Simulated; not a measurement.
Starting structure for a constructed model of the (111) surface of fcc Cu, p(2x2) surface alloy, Bi on one Cu site of the top plane (bottom of the slab: a bare face, its two planes held).

```
CELL_PARAMETERS angstrom
      5.13360     0.00000     0.00000
     -2.56680     4.44582     0.00000
      0.00000     0.00000    27.00000
ATOMIC_POSITIONS crystal
  Cu 0.16667 0.83333 0.30550
  Cu 0.16667 0.33333 0.30550
  Cu 0.66667 0.83333 0.30550
  Cu 0.66667 0.33333 0.30550
  Cu 0.33333 0.66667 0.38312
  Cu 0.33333 0.16667 0.38312
  Cu 0.83333 0.66667 0.38312
  Cu 0.83333 0.16667 0.38312
  Cu 0.50000 0.50000 0.46074
  Cu 0.50000 0.00000 0.46074
  Cu 0.00000 0.50000 0.46074
  Cu 0.00000 0.00000 0.46074
  Cu 0.66667 0.33333 0.53837
  Cu 0.66667 0.83333 0.53837
  Cu 0.16667 0.33333 0.53837
  Cu 0.16667 0.83333 0.53837
  Cu 0.83333 0.16667 0.61599
  Cu 0.83333 0.66667 0.61599
  Cu 0.33333 0.16667 0.61599
  Cu 0.33333 0.66667 0.61599
  Bi 0.00000 0.00000 0.69450
  Cu 0.00000 0.50000 0.69450
  Cu 0.50000 0.00000 0.69450
  Cu 0.50000 0.50000 0.69450
```

Level of theory: PBE (plane waves to 420 eV, PAW).

Set-up: 24 atoms, 10.5 Å thick at the start; mesh 9x9x1; 0.1 eV smearing; dipole correction on; 8 atoms held, the rest relaxed; held to the start's symmetry, so lower structures may exist; no spin, no spin-orbit, no U. Held atoms (counted from 1): 1, 2, 3, 4, 5, 6, 7, 8.

Problem. Which atoms move most when this structure relaxes, how far, and what energy is gained?

Solution. the energy falls by 1.42 eV; 3 Bi–Cu bonds broke. It is one candidate, not shown to be the stable structure of the face. Moves over a fifth of the largest (Å, atoms counted from 1):

```tsv
atom	Δx	Δy	Δz
Bi21	0.00	0.00	0.97
```

Path of the relaxation:

| step | E − E_final (eV) | largest force component (eV/Å) |
|---|---|---|
| 1 | 1.420 | 3.189 |
| 2 | 0.883 | 1.871 |
| 3 | 0.500 | 1.536 |
| 4 | 0.212 | 1.087 |
| 5 | 0.044 | 0.496 |
| 6 | 0.001 | 0.050 |
| 7 | 0.000 | 0.003 |
